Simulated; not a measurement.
## wurtzite AlN: the defect H on the N site

Computed with PBE, PAW (plane waves to 420 eV). A 3×2×2 supercell of 96 sites was used; the energies come from a 2×2×2 shifted sampling of its zone. Site at the start: the N site. Energies of charged states are corrected for periodic images (point charge plus alignment at distant sites). Dielectric constants: PBE linear response of the host. Host gap at this level: 4.03 eV. Finite-size and sampling errors can reach tenths of an eV here. PBE underestimates the host's gap, which shifts levels and can delocalise carriers. Spin–orbit coupling is left out. Each state is the lowest found from its start.

Formation energies E_f are given with the Fermi level at the valence-band maximum. Chemical conditions: Al-rich (Δμ(N) = -2.74 eV, Δμ(H) = -0.003 eV, bounded by AlH3 (R-3c); only phases computed here count, gases as isolated molecules at 0 K); N-rich (Δμ(N) = 0.00 eV, Δμ(H) = -0.34 eV, bounded by NH3 molecule; only phases computed here count, gases as isolated molecules at 0 K). Reference phases: H: H2 molecule in a box, N: N2 molecule in a box.

In at least one state atoms left their starting sites on relaxation (a large move, or an atom on the emptied site), so the name describes the start.

| charge | moment (μB) | largest move off a lattice site (Å) | image correction with alignment (eV) | E_f, Al-rich (eV) | E_f, N-rich (eV) |
|---|---|---|---|---|---|
| +2 | not spin-polarised | 0.49 | 0.70 | -1.70 | 1.37 |
| +1 | 1.0 | 0.73 | 0.15 | 0.82 | 3.89 |
| 0 | not spin-polarised | 1.74 | 0.00 | 2.82 | 5.89 |
| −1 | 1.0 | 1.82 | 0.26 | 6.61 | 9.68 |

Transition levels above the valence-band maximum: ε(+2/+1) = 2.51 eV; ε(+1/0) = 2.01 eV; ε(0/−1) = 3.79 eV. On the lower envelope of the bound states, inside the gap: (+2/0) at 2.26 eV; (0/−1) at 3.79 eV; the others aren't thermodynamic.

Flagged in the runs: a host whose relaxation on this sampling wasn't shown to rest, a strain field that reaches the edge of the cell.
